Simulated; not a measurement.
## C: response to strain

The parent structure is C in the diamond structure (space group Fd-3m, No. 227; a = 3.554 Å).

Strains are applied to the cell and any free atomic positions relax.

Calculations: PBEsol, no spin-orbit coupling.

Candidates:
(a) isotropic strain +0.50 %
(b) isotropic strain +1.50 %
(c) isotropic strain +3.00 %

Notes on the quantities. energy relative to the base: free energy F.

### Question
The base is the relaxed parent structure. About how far does each strain raise the energy above it, in meV/atom? List them lowest first.

### Answer
(a) isotropic strain +0.50 % (+1.7 meV/atom), (b) isotropic strain +1.50 % (+15 meV/atom), (c) isotropic strain +3.00 % (+59 meV/atom)

Stability against distortions was not tested.
